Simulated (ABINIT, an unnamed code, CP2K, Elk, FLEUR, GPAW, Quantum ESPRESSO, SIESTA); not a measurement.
## SrCl2 (Fm-3m, 3 atoms in the cell) computed with different codes at matched settings

Self-consistent single point.

```
CELL_PARAMETERS angstrom
      0.00000     3.49974     3.49974
      3.49974     0.00000     3.49974
      3.49974     3.49974     0.00000
ATOMIC_POSITIONS crystal
  Sr 0.00000 0.00000 0.00000
  Cl 0.75000 0.75000 0.75000
  Cl 0.25000 0.25000 0.25000
```

Shared settings, as the unnamed code writes them: kpoints.mp_grid.grid = 8 8 8; scf.occupations.method = fermi_dirac; scf.occupations.width = 0.01 eV. Potentials and cutoffs stand in the table.

| code | model | pressure (GPa) | gap on the mesh (eV) | cutoff |
|---|---|---|---|---|
| CP2K | PBEsol, GPW, DZVP-MOLOPT-SR-GTH basis, GTH-PBE potentials (GTH_POTENTIALS) | -0.75 | 5.036 | grid 500 Ry |
| Quantum ESPRESSO | PBEsol, SSSP 1.1.2 precision (PBE) pseudopotentials | -1.35 | 5.084 | 65 Ry |
| FLEUR | PBEsol, all-electron FLAPW (FLEUR), scalar-relativistic valence | – | 5.153 | Kmax 3.8 1/bohr |
| GPAW | PBEsol, GPAW PAW datasets PBEsol (made by gpaw-setup) | -1.37 | 5.109 | 550 eV |
| ABINIT | PBEsol, PAW (JTH v2.0 PBE PAW, files made for PBE) | -1.42 | 5.109 | 26 Ha |
| Elk | PBEsol, all-electron FP-LAPW, Elk's shipped species files, APW+lo basis with extra local orbitals | – | 5.082 | rgkmax 7.5 |
| unnamed code | PBEsol, PAW files made with PBE | -1.38 | 5.108 | 420 eV |
| SIESTA | GGA PBEsol, numerical atomic orbitals DZP, PseudoDojo PBEsol standard norm-conserving potentials (rewritten from UPF to PSML) | -2.16 | 4.934 | grid 350 Ry |

A dash marks a value that a program does not give, or that is left out as unsure.

Gaps are read on the mesh.

The spread over the programs that give each value: pressure within 1.41 GPa; gap on the mesh within 0.219 eV.

CP2K and SIESTA use small atom-centred bases, whose incompleteness enters pressures, forces and empty levels differently from a plane-wave cutoff. FLEUR and Elk treat all electrons, but the usual bases taken here (sphere radii, linearisation, local orbitals, empty states) were not tested for convergence, so the values are no reference for the others. The unnamed code's pressure is given at a fixed set of plane waves, as the other plane-wave codes print theirs. In the gap, SIESTA (by 0.175) lies more than 0.12 eV from the median of the plane-wave programs.

The starting cell comes from a database of computed structures (which also holds hypothetical and non-ambient phases and stackings), without a prior relaxation at this level.

Keys are those of the unnamed code.
